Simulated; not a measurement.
**Ta: response to strain**

Start from Ta in the bcc (W type) structure (space group Im-3m, No. 229; a = 3.2823 Å; relaxed with 0.1 eV smearing). Axes: x, y, z lie along the cube axes.

Strains are applied to the cell and any free atomic positions relax; under biaxial strain the out-of-plane vector relaxes too.

Method: PBEsol (PAW, without spin-orbit coupling).

Candidates:
(a) biaxial strain +2.50 %, plane normal [001], relaxed out of plane
(b) biaxial strain +3.00 %, plane normal [001], relaxed out of plane
(c) biaxial strain −0.50 %, plane normal [001], relaxed out of plane
(d) biaxial strain +2.00 %, plane normal [001], relaxed out of plane
(e) biaxial strain +1.50 %, plane normal [001], relaxed out of plane

Notes on the quantities. in-plane stress: mean in-plane stress (compression positive).

Q: Order them by in-plane stress, highest first.

A: (c) biaxial strain −0.50 %, plane normal [001], relaxed out of plane (+1.3 GPa), (e) biaxial strain +1.50 %, plane normal [001], relaxed out of plane (-3.5 GPa), (d) biaxial strain +2.00 %, plane normal [001], relaxed out of plane (-4.5 GPa), (a) biaxial strain +2.50 %, plane normal [001], relaxed out of plane (-5.4 GPa), (b) biaxial strain +3.00 %, plane normal [001], relaxed out of plane (-6.1 GPa)

Whether these cells are dynamically stable was not tested. The final runs are not spin-polarised.
